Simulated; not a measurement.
(SrTiO3)4/(SrHfO3)4 cubic perovskite (001) superlattice on SrHfO3 +2.0% (SrHfO3 held in this type, which need not be the stable form; untilted and non-polar, as the cell's symmetry holds it, where a distortion can lie lower), space group P4/mmm.

The geometry comes from a PBE relaxation.

```yaml
crystal:
  lattice:
    - [4.23338, 0.00000, 0.00000]
    - [0.00000, 4.23338, 0.00000]
    - [0.00000, 0.00000, 31.64557]
  atoms:
    - { symbol: Sr, position: [0.00000, 0.00000, 0.00130] }
    - { symbol: O, position: [0.50000, 0.50000, 0.99954] }
    - { symbol: Ti, position: [0.50000, 0.50000, 0.05878] }
    - { symbol: O, position: [0.50000, 0.00000, 0.05897] }
    - { symbol: O, position: [0.00000, 0.50000, 0.05897] }
    - { symbol: Sr, position: [0.00000, 0.00000, 0.11996] }
    - { symbol: O, position: [0.50000, 0.50000, 0.11925] }
    - { symbol: Ti, position: [0.50000, 0.50000, 0.17908] }
    - { symbol: O, position: [0.50000, 0.00000, 0.17914] }
    - { symbol: O, position: [0.00000, 0.50000, 0.17914] }
    - { symbol: Sr, position: [0.00000, 0.00000, 0.23914] }
    - { symbol: O, position: [0.50000, 0.50000, 0.23914] }
    - { symbol: Ti, position: [0.50000, 0.50000, 0.29919] }
    - { symbol: O, position: [0.50000, 0.00000, 0.29913] }
    - { symbol: O, position: [0.00000, 0.50000, 0.29913] }
    - { symbol: Sr, position: [0.00000, 0.00000, 0.35831] }
    - { symbol: O, position: [0.50000, 0.50000, 0.35902] }
    - { symbol: Ti, position: [0.50000, 0.50000, 0.41949] }
    - { symbol: O, position: [0.50000, 0.00000, 0.41931] }
    - { symbol: O, position: [0.00000, 0.50000, 0.41931] }
    - { symbol: Sr, position: [0.00000, 0.00000, 0.47697] }
    - { symbol: O, position: [0.50000, 0.50000, 0.47873] }
    - { symbol: Hf, position: [0.50000, 0.50000, 0.54447] }
    - { symbol: O, position: [0.50000, 0.00000, 0.54434] }
    - { symbol: O, position: [0.00000, 0.50000, 0.54434] }
    - { symbol: Sr, position: [0.00000, 0.00000, 0.60852] }
    - { symbol: O, position: [0.50000, 0.50000, 0.60905] }
    - { symbol: Hf, position: [0.50000, 0.50000, 0.67417] }
    - { symbol: O, position: [0.50000, 0.00000, 0.67413] }
    - { symbol: O, position: [0.00000, 0.50000, 0.67413] }
    - { symbol: Sr, position: [0.00000, 0.00000, 0.73914] }
    - { symbol: O, position: [0.50000, 0.50000, 0.73914] }
    - { symbol: Hf, position: [0.50000, 0.50000, 0.80410] }
    - { symbol: O, position: [0.50000, 0.00000, 0.80414] }
    - { symbol: O, position: [0.00000, 0.50000, 0.80414] }
    - { symbol: Sr, position: [0.00000, 0.00000, 0.86975] }
    - { symbol: O, position: [0.50000, 0.50000, 0.86922] }
    - { symbol: Hf, position: [0.50000, 0.50000, 0.93380] }
    - { symbol: O, position: [0.50000, 0.00000, 0.93393] }
    - { symbol: O, position: [0.00000, 0.50000, 0.93393] }
```

Calculation: HSE06 with spin-orbit coupling (plane waves to 420 eV, PAW). The runs are not spin-polarised. Its k-point mesh 4×4×1, Fermi–Dirac width 0.01 eV. HSE06 ran on meshes of its own (4×4×1); its edges and gaps are taken over the mesh and over extra points off it, mostly where PBE has its edges.

Problem. List the levels next to the gap at (0.500, 0.500, 0.000) of this cell's own (folded) zone, from the top of the valence band (the table ends after a fixed count of bands, which can cut a degenerate set).

Solution. 
```
band  E − E_v (eV)
----  ------------
v8          -0.093
v7          -0.093
v6          -0.044
v5          -0.044
v4          -0.003
v3          -0.003
v2           0.000
v1           0.000
c1           4.571
c2           4.571
c3           4.589
c4           4.589
c5           4.841
c6           4.841
c7           4.859
c8           4.859
```
